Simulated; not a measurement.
Checking a run of the unnamed code on a (001) slab of Zr (cut from a parent of space group no. 194; 4 atoms in the cell). The aim is a self-consistent single point with DFT, PBE, plane waves, PAW files.

Cell that was meant: a = 3.2194 Å, b = 3.2194 Å, c = 21.7689 Å, α = 90.00°, β = 90.00°, γ = 120.00°.

Part of the input:

Unnamed-code input:
```yaml
    - [-1.60971100, 2.78810200, 0.00000000]
    - [0.00000000, 0.00000000, 21.76890000]
  atoms:
    - { symbol: Zr, position: [0.03295100, -0.00124300, 14.80317900] }
    - { symbol: Zr, position: [-0.01222300, -0.03240100, 9.55933400] }
    - { symbol: Zr, position: [-0.00871800, 1.89956700, 6.97662800] }
    - { symbol: Zr, position: [1.59770100, 0.92217900, 12.19879100] }
kpoints:
  mp_grid:
    grid: [12, 12, 1]
```

Output, abridged:

```
WARN basis.ecutwfc = 420 eV, the default
Pseudopotentials: kind: paw
Pseudopotential: Zr, paw, valence charge 12
   [... lines left out ...]
Bands: 29, of which v1, the nominal top of the filled ones, is band 24 counted from 1 (23 counted from 0)
Symmetry: 1 space group operations
Space group: P1 (ITA 1), of the structure as read, at distance tolerance 5.8e-5 Å
k-points: 74 of 144 (time reversal used)
Initial density: superposition of atomic densities (neutral atoms: chi_scale 0, normalization atom)
Initial wavefunctions: pseudopotential atomic-orbital guess
Eigensolver: davidson
Functional: x = pbe(κ = 0.804, μ = 0.2195149727645171), c = pbe(β = 0.06672455060314922)
SCF iter   1: F=—  HF=-16729.903008 eV  |F-HF|=—  |Δ(HF+E_count)|=         —  Δρ=3.20e-2  dr2=8.22e0  ethr=3.10e-3  ⟨swp⟩=5.1  Hψ=9060  notcnv=0
all-band conjugate gradients solve this SCF's bands
preconditioner: auto → LDOS
SCF iter   2: F=—  HF=-16728.712930 eV  |F-HF|=—  |Δ(HF+E_count)|=    1.19e0  S|Δr|=    0.00e0  Δρ=2.17e-2  dr2=1.06e0  ethr=3.10e-3  ⟨swp⟩=4.6  Hψ=15162  notcnv=0
   [... lines left out ...]
SCF iter   9: F=—  HF=-16728.593545 eV  |F-HF|=—  |Δ(HF+E_count)|=   1.16e-4  S|Δr|=    0.00e0  Δρ=1.77e-5  dr2=5.11e-6  ethr=2.77e-8  ⟨swp⟩=2.0  Hψ=3428  notcnv=0  defer=59
SCF iter  10: F=—  HF=-16728.593546 eV  |F-HF|=—  |Δ(HF+E_count)|=   1.89e-7  S|Δr|=    0.00e0  Δρ=6.16e-6  dr2=1.15e-6  ethr=1.07e-8  ⟨swp⟩=1.3  Hψ=2512  notcnv=0  defer=59
SCF iter  11: F=-16728.593546 eV  HF=-16728.593546 eV  |F-HF|=4.96e-8  |Δ(HF+E_count)|=   3.87e-8  S|Δr|=    0.00e0  Δρ=3.03e-6  dr2=6.02e-8  ethr=2.08e-10  ⟨swp⟩=9.8  Hψ=11245  notcnv=0
SCF 1 converged in 11 iterations: F = -16728.593546 eV  dr2 = 6.02e-8
Stability not checked (fill_not_monotonic)
Free energy (F): -16728.593546 eV
Internal energy: -16728.617144 eV  (E = F + TS)
E sigma→0 (E₀):  -16728.601412 eV
Entropy (-TS):   0.023598 eV (5.900 meV/atom)
Fermi energy:    4.832344 eV
--- Forces (eV/Å), atoms counted from 1 ---
  atom   1  Zr    -0.00542422     0.07282327     0.45516840
  atom   2  Zr    -0.00068375    -0.00034107     0.30157590
  atom   3  Zr     0.01112999    -0.07256004    -0.26721825
  atom   4  Zr    -0.00502192     0.00008222    -0.48942366
--- Stress (GPa, compression-positive) ---
       -8.914035      -0.001988       0.002226
       -0.001988      -8.931311      -0.222483
        0.002226      -0.222483      -5.708577
  P = ⅓ Tr σ = -7.8513 GPa (-78.513 kbar)
  The stress holds the Pulay correction. Without it, at fixed plane waves, as pw.x and ABINIT print it: P = -7.8536 GPa
```

**Question.** Can these results be used? Check the input.

**Answer.** The run is not sound. The fault is fractional and Cartesian coordinates mixed up. Numbers meant as fractions of the cell vectors were read as lengths, or the reverse, so the atoms sit in the wrong places. To fix it, make label and numbers agree, by changing either. The run converged in 11 iterations without an error; against the sound input the free energy rises by 1.23 eV/atom and the largest force goes from 0.460 to 0.489 eV/Å.

The sound input it was made from differs as follows (other fixes are possible):
```diff
-    - { symbol: Zr, position: [0.03295100, -0.00124300, 14.80317900] }
-    - { symbol: Zr, position: [-0.01222300, -0.03240100, 9.55933400] }
-    - { symbol: Zr, position: [-0.00871800, 1.89956700, 6.97662800] }
-    - { symbol: Zr, position: [1.59770100, 0.92217900, 12.19879100] }
+    - { symbol: Zr, position: [0.01001200, -0.00044600, 0.68001500] }
+    - { symbol: Zr, position: [-0.00960700, -0.01162100, 0.43912800] }
+    - { symbol: Zr, position: [0.33794800, 0.68131200, 0.32048600] }
+    - { symbol: Zr, position: [0.66164700, 0.33075500, 0.56037700] }
```

With that input, the run converged in 11 iterations: free energy E − TS (on the zero of these files) -16733.5035 eV; Fermi level (on the code's own zero) 4.60 eV; pressure averaged over the cell with its vacuum -1.82 GPa; largest force (vector length) 0.460 eV/Å (DFT, PBE, plane waves, PAW files).

On the sound input: the starting cell was generated: these elements placed on a structure prototype, without a prior relaxation; it need not be a known phase or ordering of this composition. The slab is cut from that crystal, and its faces are unrelaxed. Its atoms were displaced at random.
